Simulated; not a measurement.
(LaScO3)1/(KTaO3)9 cubic perovskite (001) superlattice on LaScO3 (LaScO3 held in this type, which need not be the stable form; untilted, as the cell's symmetry holds it, where a distortion can lie lower; ending in P4mm with a mean c/a of 0.99, so no longer cubic)

A (001) superlattice of 1 unit cells of LaScO3 and 9 of KTaO3 (both in the cubic perovskite type), in-plane lattice that of LaScO3; the cell holds La1O30Sc1K9Ta9 (LaScO3 held in this type, which need not be the stable form; untilted, as the cell's symmetry holds it, where a distortion can lie lower; ending in P4mm with a mean c/a of 0.99, so no longer cubic).

The numbers are results of PBE (plane waves to 420 eV, PAW), not measurements. Scalar-relativistic, without spin–orbit coupling; the runs are not spin-polarised. Its k-point mesh 9×9×1, Fermi–Dirac width 0.05 eV.

period: 40.42 Å
in-plane lattice vector: 4.071 Å
strain of bulk KTaO3 held on this lattice, in plane and along the normal: +1.15 %, then -0.41 %

```xyz
50
Lattice="4.0707 0.0000 0.0000 0.0000 4.0707 0.0000 0.0000 0.0000 40.4158" Properties=species:S:1:pos:R:3 pbc="T T T"
La     0.0000     0.0000     0.2599
O      2.0354     2.0354    -0.1561
Sc     2.0354     2.0354     2.1233
O      2.0354     0.0000     1.6974
O      0.0000     2.0354     1.6974
K      0.0000     0.0000     4.1611
O      2.0354     2.0354     4.1928
Ta     2.0354     2.0354     6.1292
O      2.0354     0.0000     6.1838
O      0.0000     2.0354     6.1838
K      0.0000     0.0000     8.1742
O      2.0354     2.0354     8.2104
Ta     2.0354     2.0354    10.1564
O      2.0354     0.0000    10.2121
O      0.0000     2.0354    10.2121
K      0.0000     0.0000    12.1891
O      2.0354     2.0354    12.2293
Ta     2.0354     2.0354    14.1759
O      2.0354     0.0000    14.2314
O      0.0000     2.0354    14.2314
K      0.0000     0.0000    16.2073
O      2.0354     2.0354    16.2481
Ta     2.0354     2.0354    18.1947
O      2.0354     0.0000    18.2502
O      0.0000     2.0354    18.2502
K      0.0000     0.0000    20.2260
O      2.0354     2.0354    20.2669
Ta     2.0354     2.0354    22.2135
O      2.0354     0.0000    22.2690
O      0.0000     2.0354    22.2690
K      0.0000     0.0000    24.2448
O      2.0354     2.0354    24.2856
Ta     2.0354     2.0354    26.2323
O      2.0354     0.0000    26.2877
O      0.0000     2.0354    26.2877
K      0.0000     0.0000    28.2631
O      2.0354     2.0354    28.3044
Ta     2.0354     2.0354    30.2513
O      2.0354     0.0000    30.3065
O      0.0000     2.0354    30.3065
K      0.0000     0.0000    32.2785
O      2.0354     2.0354    32.3231
Ta     2.0354     2.0354    34.2728
O      2.0354     0.0000    34.3267
O      0.0000     2.0354    34.3267
K      0.0000     0.0000    36.2767
O      2.0354     2.0354    36.3408
Ta     2.0354     2.0354    38.3227
O      2.0354     0.0000    38.4084
O      0.0000     2.0354    38.4084
```
